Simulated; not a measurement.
# One system, several functionals: LiH (rock salt), {110} plane, cut in the gap of 1.42 Å between HLi and HLi layers, slip along 1/2<110>

Plane waves (420 eV; r2SCAN 500 eV), PAW. Every level runs on PBE's geometry and lattice, references too; where a level's own lattice differs, its energies carry a bias. One fault in a tilted cell, atoms relaxed along the normal alone, height held. The relaxation kept the symmetry of its start, so a lower minimum of less symmetry isn't excluded. Γ-centred 7×9×2 mesh, Fermi-Dirac smearing of 0.05 eV. Spin-orbit coupling is left out.

```csv
level,"highest fault energy of the shifts 1/6, 1/3, 1/2 and 2/3 (J/m²)",pressure of the bulk reference at PBE's lattice (GPa),cost of a single point against PBEsol's (rough)
LDA,0.36,-2.7,1.0
PBEsol,0.41,-0.7,1
PBE,0.38,0.0,like PBEsol
r2SCAN,0.39,0.0,2
```
